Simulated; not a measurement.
**A computed series for CdTe: element substitutions**

Consider CdTe in the zinc blende structure (space group F-43m, No. 216; a = 6.619 Å).

Each row replaces one element on all its sites; cell and atoms are relaxed.

Method: PBE, without spin-orbit coupling, earlier PAW set.

```csv
case,band gap,shortest interatomic distance
base,0.58 eV,5.416 bohr
Te → Se,0.49 eV,5.070 bohr
Te → Cr,zero,5.211 bohr
Te → Pt,zero,5.018 bohr
```

Other magnetic orders, which the real material may have, were not ruled out. With Pt and Te present, leaving out spin-orbit coupling can change the band edges. No phonon test of stability was made. As relaxed here, CrCd and CdPt are hypothetical phases, not in the database extracts checked. Spin-polarised in the final run: CrCd; the other runs are not.
